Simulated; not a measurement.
**A series of runs on ZrO2 (P2_1/c, 12 atoms in the cell)**

```xyz
12
Lattice="5.1380 0.0000 0.0000 0.0000 5.2119 0.0000 -0.8712 0.0000 5.2413" Properties=species:S:1:pos:R:3 pbc="T T T"
Zr     3.0298     4.9922     4.1427
Zr     1.2371     0.2197     1.0986
Zr     0.8015     2.3863     3.7192
Zr     3.4653     2.8256     1.5221
O     -0.3795     0.8667     4.4227
O      4.6464     4.3452     0.8185
O      4.2108     3.4726     3.4392
O      0.0561     1.7393     1.8021
O      2.8109     1.3416     0.1122
O      1.4560     3.8703     5.1291
O      1.8916     3.9476     2.5085
O      2.3753     1.2643     2.7328
```

Base run A: PBE, PAW files, self-consistent single point.

Its settings: kpoints.mp_grid.grid = 5 5 4; hamiltonian.xc = pbe; hamiltonian.pseudopotentials = {kind: paw} (the program's default PAW files); scf.occupations.method = fixed.

The starting cell comes from a database of computed structures (which also holds hypothetical and non-ambient phases and stackings), without a prior relaxation at this level. Its lattice was rescaled by a random factor within 2.5 % of one. In the base run, with a pressure of about 6 GPa the cell is away from its equilibrium volume at this level. The program's pressure includes its estimate of the finite-basis (Pulay) stress.

A dash stands where there is no value to compare (another energy zero or no entropy term, no result, no spin, no clean gap, or a mesh too coarse for one). 

```csv
run,change,pressure (GPa),largest force (eV/Å),gap on the mesh (eV),dispersion energy (eV/atom)
A,base,5.61,0.091,3.731,–
B,hamiltonian.dispersion: default → d3bj [PBE-D3BJ],2.03,0.085,3.731,-0.251
C,hamiltonian.xc: pbe → rpbe; hamiltonian.dispersion: default → d3bj [RPBE-D3BJ],-11.02,0.399,3.788,-1.222
D,hamiltonian.dispersion: default → d3bjatm [PBE-D3BJ-ATM],2.52,0.085,3.731,-0.234
E,hamiltonian.xc: pbe → r2scan; hamiltonian.dispersion: default → d3bjatm [r2SCAN-D3BJ-ATM],0.90,0.038,4.213,-0.101
F,hamiltonian.dispersion: default → d4 [PBE-D4],2.16,0.062,3.731,-0.200
```

Run E against A: The pressure goes from 5.61 to 0.90 GPa, the largest force goes from 0.091 to 0.038 eV/Å and the gap on the mesh goes from 3.731 to 4.213 eV.

Run D against A: The pressure goes from 5.61 to 2.52 GPa, the largest force goes from 0.091 to 0.085 eV/Å and the gap on the mesh stays at 3.731 eV.

Keys are those of the program.
